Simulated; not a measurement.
## Ta vacancy (epsilon TaN host)

Level of theory: PBE, PAW (plane waves to 420 eV). Set-up: 72-site cell; 4×4×4 Γ-centred k-points; start: the Ta(2,6-fold) site; no spin–orbit coupling; finite-size errors of tenths of an eV; the relaxation kept the symmetry of the starting site; flagged in the runs: a host that isn't quite at rest in this cell.

Neighbours after relaxation, in Å: of the emptied site: N 2.24, N 2.24, N 2.24, N 2.24, N 2.24, N 2.24.

Formation energies E_f are those of the neutral cell. Chemical conditions: N-rich (Δμ(Ta) = -1.66 eV, bounded by Ta3N5 (Cmcm); only phases computed here count, gases as isolated molecules at 0 K); Ta-rich (Δμ(Ta) = -0.41 eV, bounded by Ta2N (P-31m); only phases computed here count, gases as isolated molecules at 0 K). Reference phases: Ta: bcc Ta.

```json
[
 {"charge": "0", "moment (μB)": "not spin-polarised", "point group": "C3h", "largest move off a lattice site (Å)": "0.08", "E_f, N-rich (eV)": "1.33", "E_f, Ta-rich (eV)": "2.58"}
]
```

Point groups are those of the whole cell at tolerances of 0.03 and 0.1 Å ("near" where only the looser one holds); none is given for unsettled states.

Flagged in the runs: a host that isn't quite at rest in this cell.

All states together cost around 40 core-minutes (rough).
